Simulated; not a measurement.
Band offset of BeTe/ZnSe (110) on Ge by the potential line-up, from a (110) superlattice of 7 layers of BeTe and 7 of ZnSe (both in the zinc blende type), in-plane lattice that of Ge; the cell holds Be7Te7Zn7Se7; the substrate's cell, relaxed on its own mesh, departs from cubic by 0.3 %. Offsets are the edge of ZnSe less that of BeTe.

Methods: PBE (plane waves to 420 eV, PAW); r2SCAN (plane waves to 500 eV, PAW); HSE06 (plane waves to 420 eV, PAW). Geometries and values that name no level are of the first. Scalar-relativistic, without spin–orbit coupling; with elements this heavy it can move edges by tenths of an eV. Its k-point mesh 6×4×1, Fermi–Dirac width 0.01 eV. HSE06 ran on meshes of its own (5×4×5); its edges and gaps are taken over the mesh and over extra points off it, mostly where PBE has its edges.

```json
[
 {"quantity (eV)": "valence edge over the bulk's mean potential (HSE06)", "BeTe": "0.400", "ZnSe": "0.712"},
 {"quantity (eV)": "conduction edge over the same (HSE06)", "BeTe": "3.040", "ZnSe": "2.915"}
]
```

In the superlattice the mean electrostatic potential energy in ZnSe lies -1.094 eV against that in BeTe (PBE).

Work out the offsets and the type of alignment.

Valence: 0.712 − (0.400) + (-1.094) = -0.78 eV. Conduction: 2.915 − (3.040) + (-1.094) = -1.22 eV. The junction is type II (staggered).
